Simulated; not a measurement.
A constructed model of the (0001) surface of hcp Hf, a pseudomorphic layer of Sn in the host's stacking (bottom of the slab: a bare face, its two planes held)

The numbers are results of PBE (plane waves to 420 eV, PAW), not measurements.

Slab: 7 atoms, 15.4 Å thick at the start; k 13x13x1, smearing 0.1 eV, dipole-corrected; 2 atoms held, the rest relaxed; start symmetry kept, larger cells not searched; no spin, no spin-orbit, no U. It is one candidate, not shown to be the stable structure of the face.

The work function of the top face is 4.53 eV and the energy released by relaxation comes out as 0.016 eV per cell, counted from a constructed start (Hf planes evenly spaced, the Sn layer set somewhat farther out), so it depends on that start. The cost comes out as very roughly 3 core-minutes.
